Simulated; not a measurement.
# TiAl3, point defects

Take an 8-atom supercell of TiAl3 (space group I4/mmm, No. 139; a = 3.846 Å, c = 8.619 Å) at its relaxed geometry as the base.

One neutral defect a cell, atoms relaxed at fixed cell.

Calculations: PBE, PAW, 420 eV (scalar-relativistic without spin-orbit coupling), earlier PAW set.

```csv
variant,pressure,largest displacement of a host atom from its site in the perfect cell
perfect supercell,0.0 GPa,–
Ti vacancy,?,0.02 Å
"Al interstitial (started 1.81 Å from the nearest host atom), symmetric start",24.4 GPa,1.10 Å
Al vacancy,-2.3 GPa,?
H interstitial (started 1.81 Å from the nearest host atom),?,?
Al interstitial (started 1.92 Å from the nearest host atom),24.4 GPa,1.10 Å
```

### Question
Complete the table.

### Answer

- Ti vacancy, pressure: -0.8 GPa
- Al vacancy, largest displacement of a host atom from its site in the perfect cell: 0.01 Å
- H interstitial (started 1.81 Å from the nearest host atom), pressure: 1.5 GPa
- H interstitial (started 1.81 Å from the nearest host atom), largest displacement of a host atom from its site in the perfect cell: 0.04 Å

In so small a cell the defect repeats every few ångströms: this is an ordered compound, not a dilute defect. Defects with a symmetric start kept the site's symmetry and may sit on a saddle; the others started slightly shaken. The final runs are not spin-polarised.
